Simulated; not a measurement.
This input is the reference run, GeSe in the rock salt structure (space group Fm-3m, No. 225; a generated cell, its experimental status unchecked), computed with PBEsol, PAW, 420 eV (no spin-orbit coupling):

Input:
```yaml
crystal:
  lattice:
    - [0, 2.7804968622, 2.7804968622]
    - [2.7804968622, 0, 2.7804968622]
    - [2.7804968622, 2.7804968622, 0]
  atoms:
    - { symbol: Ge, position: [0, 0, 0] }
    - { symbol: Se, position: [0.5, 0.5, 0.5] }
basis: { ecutwfc: 420, ecutrho_ratio: 4, xc_grid: 2, fft_grid_basis: typed }
kpoints: { mp_grid: { grid: [24, 24, 24] } }
hamiltonian:
  xc: pbesol
  dispersion: none
  pseudopotentials: { kind: paw }
scf: { occupations: { method: fermi_dirac, width: 0.0259 }, convergence: { dr2_threshold: 0.0000000002 } }
output: { forces: true, stress: true }
checkpoint: { write: state.ck, write_every: 1000 }
```

Write the input for this change: 0.0860 electrons added to each cell, a density of 2.0×10^21 cm⁻³, with a uniform compensating background at fixed cell and a 300 K Fermi–Dirac width. Let the atoms relax, with a force tolerance of 0.005 eV/Å and at most 30 steps.


Input:
```yaml
crystal:
  lattice:
    - [0, 2.7804968622, 2.7804968622]
    - [2.7804968622, 0, 2.7804968622]
    - [2.7804968622, 2.7804968622, 0]
  atoms:
    - { symbol: Ge, position: [0, 0, 0] }
    - { symbol: Se, position: [0.5, 0.5, 0.5] }
basis: { ecutwfc: 420, ecutrho_ratio: 4, xc_grid: 2, fft_grid_basis: typed }
kpoints: { mp_grid: { grid: [24, 24, 24] } }
hamiltonian:
  xc: pbesol
  dispersion: none
  pseudopotentials: { kind: paw }
total_charge: -0.085986
scf: { occupations: { method: fermi_dirac, width: 0.0259 }, convergence: { dr2_threshold: 0.0000000002 } }
relax: { f_tol: 0.005, max_steps: 30 }
output: { forces: true, stress: true }
checkpoint: { write: state.ck, write_every: 1000 }
```
This is the input that was run.

Charged cell with a jellium background: band edges are those of the host's band count, energies are not comparable with the neutral cell, and many-body gap narrowing is missing. The run keeps the rock salt symmetry, which makes the forces on both atoms zero, so this relaxation can't move them and doesn't show a minimum. No phonon test of stability was made.
